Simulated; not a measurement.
Start of a relaxation of a Mo6Se6 chain:

```
CELL_PARAMETERS angstrom
     17.50000     0.00000     0.00000
      0.00000    16.50000     0.00000
      0.00000     0.00000     4.45000
ATOMIC_POSITIONS crystal
  Mo 0.58857 0.50000 0.00000
  Mo 0.45571 0.58135 0.00000
  Mo 0.45571 0.41865 0.00000
  Mo 0.41143 0.50000 0.50000
  Mo 0.54429 0.41865 0.50000
  Mo 0.54429 0.58135 0.50000
  Se 0.32073 0.50000 0.00000
  Se 0.58963 0.33534 0.00000
  Se 0.58963 0.66466 0.00000
  Se 0.67927 0.50000 0.50000
  Se 0.41037 0.66466 0.50000
  Se 0.41037 0.33534 0.50000
```

Calculation: PBE+D3(BJ) (plane waves to 420 eV, PAW). Mesh 1×1×68. No spin polarisation, so a magnetic state wasn't tested. Periodic along z alone, with about 11 Å of vacuum beside it. An idealised, isolated chain of a known kind of wire. Values not marked SOC lack spin–orbit coupling. Fermi–Dirac width 0.02 eV. Atoms and the period are free.

What does it relax into, and how much energy is released?

The free energy falls by 0.651 eV a period.

```
CELL_PARAMETERS angstrom
     17.50000     0.00000     0.00000
      0.00000    16.50000     0.00000
      0.00000     0.00000     4.41277
ATOMIC_POSITIONS crystal
  Mo 0.58993 0.50000 0.00000
  Mo 0.45503 0.58261 0.00000
  Mo 0.45503 0.41739 0.00000
  Mo 0.41007 0.50000 0.50000
  Mo 0.54497 0.41739 0.50000
  Mo 0.54497 0.58261 0.50000
  Se 0.32764 0.50000 0.00000
  Se 0.58618 0.34168 0.00000
  Se 0.58618 0.65832 0.00000
  Se 0.67236 0.50000 0.50000
  Se 0.41382 0.65832 0.50000
  Se 0.41382 0.34168 0.50000
```
